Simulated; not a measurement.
## I4/mmm La3Ni2O7: response to strain

Start from La3Ni2O7 (space group I4/mmm, No. 139; a = 3.843 Å, c = 20.331 Å; non-magnetic; the untilted bilayer Ruddlesden–Popper structure, known from high pressure and here relaxed at zero pressure; at ambient conditions the real compound is orthorhombic, with tilted octahedra). Axes: x, y, z lie along a, b, c of the conventional cell.

Strains are applied to the cell and any free atomic positions relax; under biaxial strain the out-of-plane vector relaxes too.

The values are results of PBE, spin-orbit coupling left out, not measurements.

Notes on the quantities. pressure: mean of the normal stresses, compression positive; energy relative to the base: free energy F.

| case | volume per atom | pressure | energy relative to the base | space group |
|---|---|---|---|---|
| base | 12.51 Å³ | 0.0 GPa | 0 meV/atom | I4/mmm (No. 139) |
| biaxial strain +1.25 %, plane normal [001], relaxed out of plane | 12.67 Å³ | -2.0 GPa | +3.0 meV/atom | I4/mmm (No. 139) |
| biaxial strain +3.83 %, plane normal [001], relaxed out of plane | 13.03 Å³ | -5.5 GPa | +26 meV/atom | I4/mmm (No. 139) |
| isotropic strain +0.36 % | 12.65 Å³ | -1.7 GPa | +0.7 meV/atom | I4/mmm (No. 139) |
| uniaxial strain ε_xx = +1.32 % | 12.68 Å³ | -2.1 GPa | +1.9 meV/atom | Immm (No. 71) |

Without a gap, meshes like the base's 12×12×12 leave anisotropic stresses uncertain by several tenths of a GPa, and small strain energies with them. Stability against distortions was not tested. Starting moments died away, wholly or in part, for the base; another magnetic solution may exist. No Hubbard U is applied and the magnetic state is the run's own (La3Ni2O7 not spin-polarised; La3Ni2O7 non-magnetic); small cells can't hold the antiferromagnetic order that many such compounds have, so gaps and moments can be off. The final runs are not spin-polarised. An odd electron count without spin: La3Ni2O7.
